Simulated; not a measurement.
## C on the 1x1 (111) surface of fcc Ni, ferromagnetic, one in a 2x1 cell, started at the site 'bridge Ni-Ni (span 2.5 Å)'

All values below come from PBE (plane waves to 420 eV, PAW).

Slab: 9 atoms, 6.0 Å thick at the start under the adsorbate (thin: gaps and levels are the slab's own); k 7x14x1, smearing 0.1 eV, dipole-corrected; 4 atoms held, the rest relaxed; start symmetry kept, larger cells not searched; spin-polarised, no spin-orbit, no U, no dispersion correction. At the end it is bonded to 3 Ni. In PBE it is, or lies within 0.03 eV of, the lowest of the starts that converged.

```json
{
 "adsorption_energy_against_an_atom_of_graphite": "1.70 eV",
 "work_function_of_the_top_face": "5.88 eV",
 "change_of_the_work_function": "0.80 eV",
 "change_of_the_step_from_the_bottom_to_the_top_vacuum_level_against_the_clean_slab": "0.81 eV",
 "energy_released_by_relaxation": "1.65 eV",
 "height of the binding atom over the mean of the host atoms within 0.3 Å of the top one": "1.051 Å",
 "magnetic_moment_of_the_cell": "3.65 μB",
 "nearest_host_atoms_of_the_binding_atom": "Ni at 1.73 Å, Ni at 1.81 Å, Ni at 1.81 Å",
 "largest_move_of_a_host_atom": "0.21 Å",
 "note": "the adsorbate left its starting site by 0.8 Å",
 "cost": "around 24 core-minutes (rough)"
}
```

A negative adsorption energy means that the adsorbate is more stable on the surface than in its reference.
